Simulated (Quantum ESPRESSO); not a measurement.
## Sensitivity of a calculation on BiTeO4 (C2, 24 atoms in the cell) to its settings

BiTeO$_{4}$ is modelled in the monoclinic space group C2 (No. 5), Pearson symbol mS48. Conventional cell: a = 12.7688 Å, b = 5.5820 Å, c = 10.2745 Å, α = γ = 90.00°, β = 114.71°. Bi1 on 2b is surrounded by 4 O at 2.317–2.331 Å and 4 O at 2.609–2.712 Å. Bi2 on 2a is coordinated by 8 O at 2.394–2.490 Å. Bi3 on 4c is coordinated by 5 O at 2.193–2.396 Å and 1 O at 2.693 Å. Te1 on 4c sees 6 O at 1.907–1.989 Å (octahedral). Te2 on 4c is coordinated by 3 O at 1.895–2.006 Å and 1 O at 2.326 Å and 1 O at 2.507 Å. O1 on 4c sees 1 Te at 1.907 Å and 1 Te at 2.507 Å and 1 Bi at 2.317 Å (trigonal planar). O2 on 4c is coordinated by 1 Te at 1.939 Å and 1 Bi at 2.321 Å and 1 Bi at 2.481 Å. O3 on 4c is surrounded by 1 Te at 1.925 Å and 1 Bi at 2.193 Å and 1 Bi at 2.479 Å (trigonal planar). 5 further independent sites are not listed. (Neighbours: up to the widest gap in distance over summed covalent radii, below 1.35, at either atom; cation-cation and far metal-metal contacts left out.)
(The calculation used a cell of 24 atoms; values per cell refer to that cell.)

Base run A: PBEsol, PseudoDojo standard norm-conserving (PBESOL) pseudopotentials (Quantum ESPRESSO 7.5), self-consistent single point.

Its settings: ecutwfc = 85 Ry; occupations = smearing; smearing = fermi-dirac; degauss = 0.0036749 Ry; potentials = {Bi: Bi.upf, Te: Te.upf, O: O.upf}; K_POINTS = automatic 3 3 2 0 0 0; conv_thr = 1e-09 Ry; mixing_beta = 0.5.

The starting cell comes from a database of computed structures (which also holds hypothetical and non-ambient phases and stackings), without a prior relaxation at this level. Spin-orbit coupling is off.

ΔF is the free energy per atom less that of run A. 

Runs:
- B: lattice scaled by 0.985; ecutwfc: 85 Ry → 51 Ry
- C: K_POINTS: automatic 3 3 2 0 0 0 → automatic 1 1 1 1 1 1
- D: K_POINTS: automatic 3 3 2 0 0 0 → gamma

```json
[
 {"run": "A", "ΔF (meV/atom)": "0.00", "pressure (GPa)": "0.90", "largest force (eV/Å)": "0.393", "gap on the mesh (eV)": "2.782", "k-points": "8"},
 {"run": "B", "ΔF (meV/atom)": "709.0", "pressure (GPa)": "-46.21", "largest force (eV/Å)": "1.554", "gap on the mesh (eV)": "3.055", "k-points": "8"},
 {"run": "C", "ΔF (meV/atom)": "121.4", "pressure (GPa)": "1.48", "largest force (eV/Å)": "0.821", "gap on the mesh (eV)": "2.754", "k-points": "1"},
 {"run": "D", "ΔF (meV/atom)": "-40.7", "pressure (GPa)": "0.52", "largest force (eV/Å)": "0.817", "gap on the mesh (eV)": "3.445", "k-points": "1"}
]
```

Run B against A: The free energy rises by 709 meV/atom, the pressure goes from 0.90 to -46.21 GPa, the largest force goes from 0.393 to 1.554 eV/Å and the gap on the mesh goes from 2.782 to 3.055 eV. Compression alone would raise the pressure; the large negative value is an artefact of the cutoff, which is too low for these potentials (Pulay stress), and most of the rise in energy also comes from the cutoff.

Run C against A: The free energy goes up by 121 meV/atom, the pressure goes from 0.90 to 1.48 GPa, the largest force goes from 0.393 to 0.821 eV/Å and the gap on the mesh goes from 2.782 to 2.754 eV.

Run D against A: The free energy drops by 40.7 meV/atom, the pressure goes from 0.90 to 0.52 GPa, the largest force goes from 0.393 to 0.817 eV/Å and the gap on the mesh goes from 2.782 to 3.445 eV.
